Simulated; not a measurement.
(Si,Ge) alloys, diamond start, 64-atom cells

Cells and atoms relaxed. Order is of the mixed sites (0 random, negative unlike neighbours favoured); cells of high symmetry are ordered arrangements. Sheared cells and those that changed their type are left out. Enthalpies are against end members in the diamond type.

All values below come from PBE (plane waves to 420 eV, PAW). No spin–orbit coupling; PBE gaps are too small against experiment.

```
site fractions          space group  order in the first shell  volume (Å³/atom)  mixing enthalpy (meV a site of the first mixed sublattice)  PBE gap (eV)
----------------------  -----------  ------------------------  ----------------  ----------------------------------------------------------  ------------
(1) Si 0.500, Ge 0.500           P1                      0.00             21.97                                                          16          0.46
(2) Si 0.500, Ge 0.500           P1                     +0.34             21.99                                                          16          0.53
(3) Si 0.500, Ge 0.500           P1                     -0.41             21.96                                                          19          0.53
(4) Si 0.500, Ge 0.500           P1                     -0.06             21.97                                                          17          0.48
(5) Si 0.750, Ge 0.250           P1                     +0.04             21.18                                                          12          0.54
(6) Si 0.875, Ge 0.125           P1                     +0.07             20.81                                                           6          0.58
```
